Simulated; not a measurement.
## A computed series for P: response to strain

The reference is P in the black-P type structure (space group Cmce, No. 64; a = 3.3022 Å, b = 10.6908 Å, c = 4.4667 Å; layered, stacked along the Cartesian y axis). Axes: x, y, z lie along a, b, c of the conventional cell.

Strains are applied to the cell and any free atomic positions relax; under biaxial strain the out-of-plane vector relaxes too.

Calculations: r2SCAN+rVV10/PAW, without spin-orbit coupling.

Notes on the quantities. pressure: mean of the normal stresses, compression positive.

| change | pressure | shortest interatomic distance | space group |
|---|---|---|---|
| base | 0.0 GPa | 2.213 Å | Cmce (No. 64) |
| biaxial strain −3.48 %, plane normal [001] | 3.3 GPa | 2.184 Å | Cmce (No. 64) |
| biaxial strain −2.64 %, plane normal [001] | 2.4 GPa | 2.191 Å | Cmce (No. 64) |
| biaxial strain −0.56 %, plane normal [001] | 0.5 GPa | 2.208 Å | Cmce (No. 64) |
| biaxial strain +0.48 %, plane normal [001] | -0.4 GPa | 2.217 Å | Cmce (No. 64) |
| isotropic strain −1.65 % | 2.4 GPa | 2.196 Å | Cmce (No. 64) |
| isotropic strain +1.01 % | -1.27 GPa | 2.223 Å | Cmce (No. 64) |
| isotropic strain +1.08 % | -1.35 GPa | 2.224 Å | Cmce (No. 64) |
| uniaxial strain ε_yy = −2.24 % | 0.5 GPa | 2.213 Å | Cmce (No. 64) |
| tensor shear ε_yz = +0.69 % | 0.01 GPa | 2.213 Å | C2/m (No. 12) |

A case with no gap was solved on a k-mesh chosen for an insulator, which is coarse for it. Whether these cells are dynamically stable was not tested.
